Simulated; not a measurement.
# (MgO)9/(ZnO)1 wurtzite (11-20) superlattice on GaN (MgO held in this type, which need not be the stable form)

A (11-20) superlattice of 9 layers of MgO and 1 of ZnO (both in the wurtzite type), in-plane lattice that of GaN; the cell holds Mg18O20Zn2 (MgO held in this type, which need not be the stable form).

These are PBE (plane waves to 420 eV, PAW) values and carry that method's errors. No spin–orbit coupling; PBE gaps are too small against experiment. Its k-point mesh 4×5×2, Fermi–Dirac width 0.01 eV.

| Quantity | Value |
|---|---|
| period | 16.63 Å |
| in-plane lattice vector | 5.574 Å |
| strain of bulk ZnO held on this lattice, in plane and along the normal | -1.87 and -0.95 %, then +1.58 % |
| PBE gap of the superlattice over the mesh and listed points off it | 2.94 eV |

```yaml
crystal:
  lattice:
    - [5.57390, 0.00000, 0.00000]
    - [0.00000, 5.24372, 0.00000]
    - [0.00000, 0.00000, 16.63113]
  atoms:
    - { symbol: Mg, position: [0.00394, 0.99553, 0.99945] }
    - { symbol: O, position: [0.00057, 0.37694, 0.00085] }
    - { symbol: Mg, position: [0.66273, 0.49553, 0.99945] }
    - { symbol: O, position: [0.66610, 0.87694, 0.00085] }
    - { symbol: Mg, position: [0.50115, 0.99770, 0.09976] }
    - { symbol: O, position: [0.50311, 0.37978, 0.09985] }
    - { symbol: Mg, position: [0.16552, 0.49770, 0.09976] }
    - { symbol: O, position: [0.16355, 0.87978, 0.09985] }
    - { symbol: Mg, position: [0.00170, 0.99751, 0.19973] }
    - { symbol: O, position: [0.00335, 0.38037, 0.19973] }
    - { symbol: Mg, position: [0.66497, 0.49751, 0.19973] }
    - { symbol: O, position: [0.66332, 0.88037, 0.19973] }
    - { symbol: Mg, position: [0.50182, 0.99752, 0.29978] }
    - { symbol: O, position: [0.50326, 0.38043, 0.29977] }
    - { symbol: Mg, position: [0.16484, 0.49752, 0.29978] }
    - { symbol: O, position: [0.16340, 0.88043, 0.29977] }
    - { symbol: Mg, position: [0.00183, 0.99754, 0.39982] }
    - { symbol: O, position: [0.00325, 0.38043, 0.39982] }
    - { symbol: Mg, position: [0.66484, 0.49754, 0.39982] }
    - { symbol: O, position: [0.66342, 0.88043, 0.39982] }
    - { symbol: Mg, position: [0.50182, 0.99752, 0.49985] }
    - { symbol: O, position: [0.50326, 0.38043, 0.49986] }
    - { symbol: Mg, position: [0.16484, 0.49752, 0.49985] }
    - { symbol: O, position: [0.16340, 0.88043, 0.49986] }
    - { symbol: Mg, position: [0.00170, 0.99751, 0.59990] }
    - { symbol: O, position: [0.00335, 0.38037, 0.59990] }
    - { symbol: Mg, position: [0.66497, 0.49751, 0.59990] }
    - { symbol: O, position: [0.66332, 0.88037, 0.59990] }
    - { symbol: Mg, position: [0.50115, 0.99770, 0.69987] }
    - { symbol: O, position: [0.50311, 0.37978, 0.69978] }
    - { symbol: Mg, position: [0.16552, 0.49770, 0.69987] }
    - { symbol: O, position: [0.16355, 0.87978, 0.69978] }
    - { symbol: Mg, position: [0.00394, 0.99553, 0.80018] }
    - { symbol: O, position: [0.00057, 0.37694, 0.79878] }
    - { symbol: Mg, position: [0.66273, 0.49553, 0.80018] }
    - { symbol: O, position: [0.66610, 0.87694, 0.79878] }
    - { symbol: Zn, position: [0.50441, 0.99298, 0.89982] }
    - { symbol: O, position: [0.50373, 0.37749, 0.89982] }
    - { symbol: Zn, position: [0.16226, 0.49298, 0.89982] }
    - { symbol: O, position: [0.16294, 0.87749, 0.89982] }
```
